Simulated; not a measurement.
# How a calculation on Zr3Si (P6_3/mmc, 8 atoms in the cell) responds to its settings

```
CELL_PARAMETERS angstrom
      6.11738     0.00000     0.00000
     -3.05869     5.29781     0.00000
      0.00000     0.00000     4.97109
ATOMIC_POSITIONS crystal
  Zr 0.34548 0.17274 0.75000
  Zr 0.65452 0.82726 0.25000
  Zr 0.17274 0.34548 0.25000
  Zr 0.82726 0.65452 0.75000
  Zr 0.82726 0.17274 0.75000
  Zr 0.17274 0.82726 0.25000
  Si 0.66667 0.33333 0.25000
  Si 0.33333 0.66667 0.75000
```

Base run A: r2SCAN, default PAW files made with PBE, self-consistent single point.

Its settings: basis.ecutwfc = 500 eV; kpoints.mp_grid.grid = 5 5 5; hamiltonian.xc = r2scan; hamiltonian.pseudopotentials = {kind: paw} (the program's default PAW files); scf.occupations.method = fermi_dirac; scf.occupations.width = 0.1 eV.

The starting cell comes from a database of computed structures (which also holds hypothetical and non-ambient phases and stackings), without a prior relaxation at this level. The program's pressure includes its estimate of the finite-basis (Pulay) stress.

ΔF is the free energy per atom less that of run A. 

Run A gave: pressure (GPa) -1.18; largest force (eV/Å) 0.051; TS (meV/atom) 23.7.

Runs:
- B: scf.occupations.width = 0.002 eV
- C: scf.occupations.width = 0.01 eV
- D: scf.occupations.width = 0.025 eV
- E: scf.occupations.width = 0.05 eV
- F: scf.occupations.width = 0.15 eV
- G: scf.occupations.width = 0.2 eV
- H: scf.occupations.width = 0.3 eV
- I: scf.occupations.width = 0.5 eV
- J: scf.occupations.width = 0.8 eV

What does run G change against A?

The free energy falls by 39.3 meV/atom, the pressure goes from -1.18 to -0.88 GPa and the largest force goes from 0.051 to 0.072 eV/Å.

What does run I change against A?

The free energy drops by 345 meV/atom, the pressure goes from -1.18 to 1.32 GPa and the largest force goes from 0.051 to 0.150 eV/Å.

What does run E change against A?

The free energy rises by 8.4 meV/atom, while the pressure (-1.18 to -1.23 GPa) and the largest force (0.051 to 0.044 eV/Å) hardly change. At such narrow widths the fixed 5 5 5 mesh isn't dense enough to tell small changes in force from the mesh's own scatter.

| run | ΔF (meV/atom) | pressure (GPa) | largest force (eV/Å) | TS (meV/atom) |
|---|---|---|---|---|
| A | 0.00 | -1.18 | 0.051 | 23.7 |
| B | 11.2 | -1.20 | 0.047 | 0.0 |
| C | 11.0 | -1.22 | 0.053 | 0.4 |
| D | 10.3 | -1.22 | 0.050 | 1.3 |
| E | 8.4 | -1.23 | 0.044 | 5.2 |
| F | -15.7 | -1.07 | 0.061 | 58.8 |
| G | -39.3 | -0.88 | 0.072 | 111.1 |
| H | -111.1 | -0.33 | 0.099 | 262.7 |
| I | -344.8 | 1.32 | 0.150 | 724.6 |
| J | -899.1 | 4.93 | 0.187 | 1789.2 |

Keys are those of the program.
